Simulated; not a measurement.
Consider a (111) superlattice of 2 double layers of BP and 4 of BAs (both in the zinc blende type), in-plane lattice that of BAs; the cell holds B6P2As4.

Computed with PBE (plane waves to 420 eV, PAW). No spin–orbit coupling; PBE gaps are too small against experiment. Its k-point mesh 9×9×2, Fermi–Dirac width 0.01 eV.

**Question.** Predict its period and gap.

**Answer.** 
```
Quantity                                                                               Value
---------------------------------------------------------------------  ---------------------
period                                                                               16.31 Å
in-plane lattice vector                                                              3.401 Å
strain of bulk BP held on this lattice, in plane and along the normal  +5.74 %, then -0.95 %
PBE gap of the superlattice over the mesh and listed points off it                   1.11 eV
```
